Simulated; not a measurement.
A run: TiPbO3 with a change (O → Te); PBE (PAW; 420 eV plane waves; no spin-orbit coupling).

Input:

Input:
```yaml
crystal:
  lattice:
    - [5.4054212529, 0, 0]
    - [0, 5.4054212529, 0]
    - [0, 0, 5.4054212529]
  atoms:
    - { symbol: Pb, position: [0, 0, 0] }
    - { symbol: Ti, position: [0.5, 0.5, 0.5] }
    - { symbol: Te, position: [0, 0.5, 0.5] }
    - { symbol: Te, position: [0.5, 0.5, 0] }
    - { symbol: Te, position: [0.5, 0, 0.5] }
basis: { ecutwfc: 420, ecutrho_ratio: 4, xc_grid: 2, fft_grid_basis: typed }
kpoints: { mp_grid: { grid: [9, 9, 9] } }
hamiltonian:
  xc: pbe
  dispersion: none
  pseudopotentials: { kind: paw }
scf: { occupations: { method: fermi_dirac, width: 0.05 }, convergence: { dr2_threshold: 0.0000000005 } }
output: { forces: true, stress: true }
checkpoint: { write: state.ck, write_every: 1000 }
```

Output (explanatory and most iteration lines left out):

```
Pseudopotential: Pb, paw, valence charge 14
Pseudopotential: Ti, paw, valence charge 12
Pseudopotential: Te, paw, valence charge 16
Crystal: 5 atoms, lattice volume = 157.939 Å³
Basis set: ecut = 420 eV, 3071 PW (Γ), exchange–correlation on 80×80×80 points (8 copies of the dense FFT grid, shifted against one another)
Bands: 42, of which v1, the nominal top of the filled ones, is band 37 counted from 1 (36 counted from 0)
Symmetry: 48 space group operations
Space group: Pm-3m (ITA 221), of the structure as read, at distance tolerance 5.4e-5 Å
k-points: 35 of 729
Functional: x = pbe(κ = 0.804, μ = 0.2195149727645171), c = pbe(β = 0.06672455060314922)
SCF iter   1: F=—  HF=-35346.876846 eV  |F-HF|=—  |Δ(HF+E_count)|=         —  Δρ=8.75e-3  dr2=2.56e-1  ethr=1.77e-3  ⟨swp⟩=7.4  Hψ=5983  notcnv=0
SCF iter   2: F=—  HF=-35346.859654 eV  |F-HF|=—  |Δ(HF+E_count)|=   1.72e-2  Δρ=3.67e-3  dr2=4.77e-2  ethr=3.47e-4  ⟨swp⟩=2.0  Hψ=1855  notcnv=0
SCF 1 converged in 10 iterations: F = -35346.856171 eV  dr2 = 5.09e-11
SCF converged after 10 iterations
Free energy (F): -35346.856171 eV
Internal energy: -35346.816439 eV  (E = F + TS)
E sigma→0 (E₀):  -35346.836305 eV
Entropy (-TS):   -0.039732 eV (-7.946 meV/atom)
Fermi energy:    9.116045 eV
--- Forces (eV/Å), atoms counted from 1 ---
  atom   1  Pb    -0.00000000    -0.00000000    -0.00000000
  atom   2  Ti     0.00000000     0.00000000    -0.00000000
  atom   3  Te     0.00000000     0.00000000    -0.00000000
  atom   4  Te     0.00000000    -0.00000000    -0.00000000
  atom   5  Te     0.00000000    -0.00000000    -0.00000000
--- Stress (GPa, compression-positive) ---
       -0.000198       0.000000       0.000000
       -0.000000      -0.000198       0.000000
        0.000000       0.000000      -0.000198
  P = ⅓ Tr σ = -0.0002 GPa (-0.002 kbar)
```

A substituted structure can be a hypothetical phase: it was relaxed in the symmetry of its start and not tested for stability. Run without spin polarisation: TiPbTe3.
